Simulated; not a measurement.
Partial pair distribution functions of a relaxed model of amorphous germanium selenide (Ge54Se54), broadened by 0.06 Å; density 4.57 g/cm³. Method: PBE, scalar-relativistic without spin-orbit coupling, PAW (unnamed code default set, large-core Se) (plane waves to 420 eV).

A CHGNet melt-quench gave the starting glass, which DFT then relaxed. The hot cell started wider than the set density and was brought back towards it in steps. It is the lowest in DFT energy of 8 quenches. It is a model cell: composition and starting density were chosen by hand, and all elements were melted together. No dispersion term was used. Its density started from a set value of 4.57 and ended at 4.57 g/cm³. The simulated quench (nominally 60 K/ps over its main leg) is rapid and tends to freeze in more defects than a deposited or slowly cooled glass has. One small periodic cell is one sample of the glass; other quenches scatter about these values. The volume was held where the preparation left it and the shape relaxed, at a PBE pressure of 0.7 GPa. Stress components on the final sampling reach 0.8 GPa.

| r (Å) | g Ge-Se | g Ge-Ge | g Se-Se |
|---|---|---|---|
| 2.15 | 0.00 | 0.00 | 0.00 |
| 2.25 | 0.15 | 0.00 | 0.00 |
| 2.35 | 1.72 | 0.04 | 0.00 |
| 2.45 | 4.79 | 0.40 | 0.00 |
| 2.55 | 5.41 | 1.34 | 0.00 |
| 2.65 | 3.66 | 2.35 | 0.00 |
| 2.75 | 1.21 | 1.00 | 0.00 |
| 2.85 | 0.83 | 0.46 | 0.00 |
| 2.95 | 0.78 | 0.56 | 0.00 |
| 3.05 | 0.73 | 0.68 | 0.00 |
| 3.15 | 0.64 | 0.83 | 0.03 |
| 3.25 | 0.57 | 1.32 | 0.22 |
| 3.35 | 0.79 | 1.12 | 0.68 |
| 3.45 | 0.87 | 1.04 | 1.08 |
| 3.55 | 0.92 | 1.18 | 1.74 |
| 3.65 | 0.88 | 1.22 | 2.50 |
| 3.75 | 0.90 | 1.37 | 2.95 |
| 3.85 | 1.06 | 1.43 | 3.18 |
| 3.95 | 0.94 | 1.19 | 2.61 |
| 4.05 | 1.06 | 1.10 | 2.10 |
| 4.15 | 0.87 | 1.01 | 1.60 |
| 4.25 | 0.83 | 1.02 | 1.16 |
| 4.35 | 0.91 | 0.76 | 0.81 |
| 4.45 | 0.81 | 1.03 | 0.98 |
| 4.55 | 0.67 | 1.11 | 1.07 |
| 4.65 | 0.54 | 0.92 | 0.66 |
| 4.75 | 0.63 | 0.92 | 0.58 |
| 4.85 | 0.69 | 0.77 | 0.40 |
| 4.95 | 0.85 | 1.07 | 0.43 |
| 5.05 | 0.82 | 1.05 | 0.57 |
| 5.15 | 0.86 | 0.92 | 0.55 |
| 5.25 | 0.81 | 0.79 | 0.57 |
| 5.35 | 0.94 | 0.77 | 0.62 |
| 5.45 | 1.02 | 0.94 | 0.78 |
| 5.55 | 1.17 | 1.07 | 1.01 |
| 5.65 | 1.21 | 1.09 | 1.32 |
| 5.75 | 1.41 | 0.92 | 1.45 |
| 5.85 | 1.54 | 0.83 | 1.20 |
| 5.95 | 1.34 | 1.04 | 1.07 |

Within 2.94 Å each Ge has 2.72 Se neighbours on average.
